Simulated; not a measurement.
Band offsets of HgTe less CdTe at a (111) junction, both in the zinc blende type on the lattice of InSb, plain interfaces, from a 4/5 superlattice relaxed at PBE. Every level ran on that geometry; hybrids on coarser meshes.

Methods: PBE (plane waves to 420 eV, PAW); HSE06 (plane waves to 420 eV, PAW); HSE06 with spin-orbit coupling (plane waves to 420 eV, PAW). Geometries and values that name no level are of the first. Values not marked SOC have no spin–orbit coupling. Its k-point mesh 9×9×1, Fermi–Dirac width 0.01 eV. HSE06 ran on meshes of its own (6×6×2, 6×6×1); its edges and gaps are taken over the mesh and over extra points off it, mostly where PBE has its edges.

| level | valence offset (eV) | conduction offset (eV) | alignment |
|---|---|---|---|
| HSE06 | +0.47 | – | – |
| HSE06+SOC | +0.42 | – | – |

### Question
Why is there no PBE row?

### Answer
PBE closes the gap, or all but closes it, in a layer or in the superlattice, so band counts don't tell its edges and its line-up can't be trusted.
